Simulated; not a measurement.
Cell and atoms of liquid or glassy (it is in mid-quench) Hf16O32: The frame is taken from the quench, at a set temperature of 1485 K (mean kinetic temperature of the ramp that ends there 1684 K), run with the CHGNet potential and a short-range wall. O atoms were pushed apart under 1.9 Å during the dynamics, to hinder bonds among them. The volume is set by the preparation, not predicted. It is a model cell: composition and starting density were chosen by hand, and all elements were melted together. The stretch lasted under a few ps.

```
HfO2
1.0
    8.47164     0.00000     0.00000
    0.00000     8.47164     0.00000
    0.00000     0.00000     8.47164
Hf O
16 32
Direct
  0.29151   0.06012   0.23945
  0.77890   0.95964   0.33071
  0.72771   0.51799   0.46097
  0.49457   0.19263   0.60970
  0.48806   0.75582   0.50374
  0.27710   0.44995   0.45026
  0.03849   0.00194   0.87958
  0.21655   0.41338   0.93960
  0.96717   0.33371   0.17579
  0.07734   0.84544   0.53655
  0.11168   0.72856   0.16955
  0.92169   0.24580   0.61578
  0.54276   0.55506   0.12141
  0.42511   0.84496   0.92601
  0.81604   0.64369   0.84853
  0.62571   0.18959   0.00136
  0.87418   0.03452   0.53898
  0.64643   0.71203   0.31479
  0.51386   0.98767   0.10426
  0.82169   0.14009   0.85940
  0.01509   0.33469   0.42468
  0.58237   0.99270   0.44829
  0.14825   0.17414   0.06796
  0.89330   0.75052   0.39341
  0.33272   0.63401   0.97689
  0.79394   0.14268   0.19576
  0.20031   0.89339   0.03579
  0.08615   0.28536   0.79139
  0.00340   0.51294   0.00928
  0.66437   0.31550   0.53171
  0.16170   0.48006   0.23242
  0.74222   0.43107   0.22224
  0.87518   0.49969   0.65828
  0.47443   0.13418   0.83146
  0.40988   0.87904   0.70691
  0.33694   0.22308   0.40525
  0.65811   0.44045   0.94534
  0.35133   0.80273   0.29396
  0.34670   0.37960   0.67809
  0.47986   0.51888   0.37558
  0.65315   0.74636   0.97408
  0.91887   0.82928   0.08532
  0.39276   0.34800   0.08189
  0.11613   0.94849   0.32090
  0.62776   0.66132   0.62722
  0.23903   0.66458   0.55202
  0.97690   0.79581   0.77653
  0.15967   0.03631   0.67827
```

All values below come from PBE, scalar-relativistic without spin-orbit coupling (plane waves to 420 eV, PAW). Sampling: one k-point at (1/4, 1/4, 1/4); Fermi-Dirac width 0.1 eV; no spin polarisation.

**Question.** What static pressure (without the ions' kinetic part) does the frame have on this sampling and cutoff?

**Answer.** 2.97 GPa

**Question.** Give the forces on the atoms.

**Answer.** 
```tsv
atom	Fx	Fy	Fz
Hf1	3.39	-0.70	-1.90
Hf2	-0.82	-3.56	-0.53
Hf3	2.74	3.60	-2.32
Hf4	-3.64	-1.99	-0.26
Hf5	-6.14	5.42	-4.14
Hf6	-2.33	-0.45	1.23
Hf7	-0.60	2.25	1.39
Hf8	1.77	-1.27	-2.02
Hf9	-1.56	-0.06	1.97
Hf10	-0.21	-0.09	1.66
Hf11	-0.78	-0.59	1.15
Hf12	1.10	1.58	3.57
Hf13	1.05	-0.05	0.84
Hf14	1.18	1.42	0.17
Hf15	0.08	-2.87	0.17
Hf16	0.32	1.05	-0.34
O17	0.34	-1.28	-1.00
O18	-0.27	1.21	-1.05
O19	-0.60	2.33	0.40
O20	-0.12	-0.56	0.28
O21	-0.40	-0.27	-1.26
O22	-1.67	0.43	1.19
O23	-1.85	1.48	0.79
O24	3.92	-0.88	1.70
O25	-0.14	-1.11	0.35
O26	0.96	1.17	-1.45
O27	1.98	1.44	-2.56
O28	-1.10	0.06	-0.02
O29	-1.03	0.98	-0.95
O30	1.57	-2.56	1.17
O31	0.11	1.13	-0.23
O32	1.16	0.41	0.61
O33	0.08	-0.49	0.12
O34	1.14	-0.03	0.94
O35	0.60	-0.63	-1.33
O36	0.58	-1.69	0.27
O37	0.54	-0.43	-0.63
O38	-1.45	0.18	-1.32
O39	0.76	-0.02	-0.70
O40	-0.15	-0.89	0.36
O41	-2.95	-0.21	-0.12
O42	0.32	0.24	-0.40
O43	2.56	-0.57	0.39
O44	-2.82	0.07	1.41
O45	4.53	-2.72	4.70
O46	-0.89	0.59	-0.18
O47	0.38	0.47	-1.54
O48	-1.64	-1.56	-0.57
```
(forces in eV/Å)
